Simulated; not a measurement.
**Effect of pressure 2.1 GPa on Fe2Si**

Consider Fe₂Si (space group P-3m1, No. 164; a = 3.906 Å, c = 4.824 Å; ferrimagnetic).

The change: cell and atoms relaxed at a pressure of 2.1 GPa.

The values are results of r2SCAN, PAW, 500 eV (spin-orbit coupling left out), earlier PAW set, not measurements. Settings: 14×14×10 k-points, 0.05 eV Fermi–Dirac smearing.

The density increases by 0.08 g/cm³ (7.28 g/cm³ → 7.36 g/cm³) and the lattice parameter a drops by 0.013 Å (3.906 Å → 3.893 Å). The c/a ratio stays essentially unchanged (1.235 against 1.234) and the shortest interatomic distance shrinks by 0.006 Å, from 2.352 Å to 2.346 Å. The enthalpy H = E + PV relative to the base's energy is +0.14 eV/atom and the band gap remains zero. The magnetic state stays ferrimagnetic: the largest site moment is still 2.77 μB, and the antiparallel Fe site goes from −0.75 to −0.66 μB.

Final structure:

```xyz
6
Lattice="3.8928 0.0000 0.0000 -1.9464 3.3712 0.0000 0.0000 0.0000 4.8055" Properties=species:S:1:pos:R:3 pbc="T T T"
Fe     0.0000     2.2475     3.2630
Fe     1.9464     1.1237     1.5425
Fe     0.0000     0.0000     2.4028
Fe     0.0000     0.0000     0.0000
Si     1.9464     1.1237     3.9364
Si     0.0000     2.2475     0.8691
```

The magnetic state is the one reached from the starting moments; the real material's order can differ, and small cells can't hold many antiferromagnetic ones. Load acts through the strain it causes; cell and atoms are relaxed under it. Whether these cells are dynamically stable was not tested. Starting moments died away, wholly or in part, for the base; another magnetic solution may exist.
